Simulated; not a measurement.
# Step by step: formation energy of ZnGaAsSe (Pmm2) from the elements

We look at the formation energy of ZnGaAsSe (Pmm2) from the elements. Reaction: Ga (Cmce) + Se (P3₁21) + As (R-3m) + Zn (hcp) → ZnGaAsSe (Pmm2). Negative: the products are lower in energy. The value is per atom of the solid.

ZnGaAsSe (Pmm2), 4 atoms in the cell; this is a structure built by hand that this text hasn't matched to a measured one. Conventional cell: a = 4.003 Å, b = 4.059 Å, c = 5.642 Å, α = β = γ = 90.00°.

The program with PAW potentials; structures come from PBE+D3(BJ) relaxations, nuclei static, no net charge. The program runs with its default PAW set. Other levels take these structures. The lattices are those relaxed with PBE+D3(BJ), so at other levels the solids can be strained, which adds to the spread. The PAW files were made for PBE and serve at the other functionals too. Space groups of crystals are read within 0.01 Å.

Total energies of the cells in eV, at zero smearing width. They compare only within one column; the weights balance every element.

```
cell             atoms  weight    PBE+D3(BJ)        PBEsol
---------------  -----  ------  ------------  ------------
ZnGaAsSe (Pmm2)      4      +4  -17430.38470  -17263.03728
Ga (Cmce)            4      −1  -15133.25202  -14972.80522
Se (P3₁21)           3    −4/3  -16408.21898  -16272.61948
As (R-3m)            2      −2   -9713.10870   -9626.04733
Zn (hcp)             2      −2   -6638.89362   -6561.81005
```

PBE+D3(BJ): 4 × (-17430.38470) − (-15133.25202) − 4/3 × (-16408.21898) − 2 × (-9713.10870) − 2 × (-6638.89362) = -6.657 eV; dividing by 16 atoms gives -0.42 eV/atom.

PBEsol: 4 × (-17263.03728) − (-14972.80522) − 4/3 × (-16272.61948) − 2 × (-9626.04733) − 2 × (-6561.81005) = -6.803 eV; dividing by 16 atoms gives -0.43 eV/atom.

What follows from the PBE+D3(BJ) value: A formula unit of ZnGaAsSe has 4 atoms, so it forms with -0.4161 × 4 = -1.664 eV, or -160.6 kJ/mol at 96.485 kJ/mol per eV.
